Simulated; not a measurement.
A periodic model of molten In9Ga9Zn9O35F: The frame is taken from the liquid, at a set temperature of 2300 K (mean kinetic temperature of the stretch 2403 K), run with the CHGNet potential and a short-range wall. O and F atoms were pushed apart under 1.9 Å during the dynamics, to hinder bonds among them. The volume is set by the preparation, not predicted. It is a model cell: composition and starting density were chosen by hand, and all elements were melted together. Formal charges leave 1 electron over. Levels lie close to the Fermi energy in this frame, and no moments were tried. The stretch lasted under a few ps.

```
CELL_PARAMETERS angstrom
      9.26560     0.00000     0.00000
      0.00000     9.26560     0.00000
      0.00000     0.00000     9.26560
ATOMIC_POSITIONS crystal
  In 0.15061 0.69835 0.44190
  In 0.72604 0.89366 0.18112
  In 0.25576 0.15199 0.93620
  In 0.03860 0.04042 0.70538
  In 0.86334 0.24009 0.14357
  In 0.05652 0.47318 0.94160
  In 0.63421 0.93982 0.79279
  In 0.37115 0.09035 0.60190
  In 0.70569 0.13233 0.51338
  Ga 0.13716 0.27875 0.36231
  Ga 0.04937 0.76428 0.03132
  Ga 0.45761 0.32923 0.84893
  Ga 0.49913 0.25983 0.22459
  Ga 0.34939 0.00472 0.22300
  Ga 0.26112 0.62683 0.74697
  Ga 0.40793 0.41393 0.53632
  Ga 0.59216 0.65632 0.87886
  Ga 0.98796 0.44403 0.61099
  Zn 0.63332 0.54057 0.28966
  Zn 0.27905 0.47359 0.12165
  Zn 0.47776 0.77654 0.49325
  Zn 0.83777 0.80589 0.61369
  Zn 0.91060 0.58149 0.24114
  Zn 0.64816 0.49047 0.65882
  Zn 0.05617 0.01040 0.31119
  Zn 0.74775 0.25629 0.86120
  Zn 0.38945 0.73854 0.09019
  O  0.36738 0.82039 0.33132
  O  0.45582 0.54344 0.13979
  O  0.65689 0.72293 0.71344
  O  0.08417 0.36660 0.17078
  O  0.30007 0.77919 0.59824
  O  0.80574 0.06923 0.30275
  O  0.50957 0.57404 0.49912
  O  0.22975 0.10392 0.33921
  O  0.80682 0.00899 0.66511
  O  0.91753 0.61058 0.03536
  O  0.75687 0.69295 0.24699
  O  0.41332 0.27696 0.04083
  O  0.01386 0.96602 0.12751
  O  0.57907 0.82795 0.97453
  O  0.76016 0.10037 0.97737
  O  0.51300 0.24104 0.47218
  O  0.22849 0.69743 0.93619
  O  0.12251 0.49227 0.75301
  O  0.15522 0.42711 0.47166
  O  0.44143 0.54335 0.84307
  O  0.56047 0.15559 0.78690
  O  0.80912 0.35373 0.62147
  O  0.97316 0.65646 0.56726
  O  0.57294 0.95444 0.54226
  O  0.10487 0.67991 0.22154
  O  0.31858 0.29676 0.70708
  O  0.69059 0.38326 0.14508
  O  0.72291 0.48276 0.92355
  O  0.97893 0.20031 0.56208
  O  0.06855 0.93489 0.50020
  O  0.25947 0.99355 0.76823
  O  0.55004 0.06314 0.23432
  O  0.35194 0.35239 0.30082
  O  0.30722 0.96488 0.04509
  O  0.02949 0.23029 0.91039
  F  0.93963 0.86476 0.85638
```

Computed with PBE, scalar-relativistic without spin-orbit coupling (plane waves to 420 eV, PAW). Sampling: the zone centre alone; Fermi-Dirac width 0.1 eV; no spin polarisation, though the count of electrons is odd. One k-point is coarse where levels lie close to the Fermi energy, as here: forces can move by some tenths of an eV/Å on a denser mesh.

**Question.** What static pressure (without the ions' kinetic part) does the frame have on this sampling and cutoff?

**Answer.** 67.2 kbar

**Question.** List the forces that the calculation returns.

**Answer.** 
```tsv
atom	Fx	Fy	Fz
In1	1.07	2.24	-1.12
In2	-0.29	3.10	-1.33
In3	-2.58	-1.81	0.48
In4	-0.40	-0.13	0.09
In5	0.21	-2.05	-0.68
In6	-2.40	-2.75	3.85
In7	0.23	2.39	0.49
In8	1.00	-0.92	-1.01
In9	1.91	0.97	-1.76
Ga10	0.70	-0.64	-1.83
Ga11	0.29	3.26	0.84
Ga12	2.06	1.01	0.71
Ga13	3.13	-0.32	-0.32
Ga14	2.55	-2.05	1.97
Ga15	1.97	3.10	0.05
Ga16	-2.30	-2.57	-2.29
Ga17	2.35	-2.74	3.59
Ga18	0.44	-0.75	-1.55
Zn19	-2.15	-0.73	-1.03
Zn20	-1.19	-1.24	1.91
Zn21	0.98	0.76	0.11
Zn22	1.03	-0.50	-0.29
Zn23	2.98	-1.24	-0.26
Zn24	1.64	0.53	0.04
Zn25	-2.53	-1.79	1.16
Zn26	0.17	1.76	-0.93
Zn27	-0.26	0.79	0.59
O28	-0.77	0.56	-2.92
O29	2.09	2.98	-0.03
O30	1.20	-0.01	-2.44
O31	-0.93	-0.26	0.62
O32	-1.25	-3.15	2.36
O33	1.25	1.02	1.02
O34	1.64	-1.15	-0.31
O35	0.80	1.33	1.58
O36	0.98	-0.98	0.88
O37	0.35	0.71	-1.42
O38	-2.05	1.24	1.63
O39	-0.99	0.28	-2.26
O40	-0.82	-2.01	-1.98
O41	-0.08	-0.42	1.82
O42	0.45	-0.95	1.54
O43	0.04	0.73	1.00
O44	-1.32	-0.27	0.68
O45	0.44	-0.13	-3.44
O46	-0.13	3.43	2.64
O47	-2.26	-1.80	-2.14
O48	-0.87	1.17	-0.80
O49	-2.30	1.51	0.90
O50	-1.45	-1.51	0.17
O51	-1.96	-0.31	1.08
O52	0.27	-0.64	0.82
O53	0.43	0.84	-1.01
O54	-0.72	-0.80	2.90
O55	-1.31	-0.61	-2.98
O56	1.91	1.37	-1.96
O57	-0.41	-1.43	0.27
O58	-0.71	1.18	-0.20
O59	-1.68	0.08	-0.32
O60	-1.81	1.37	1.67
O61	-0.26	-0.88	-0.68
O62	0.72	0.46	-0.13
F63	0.88	-0.63	0.00
```
(forces in eV/Å)
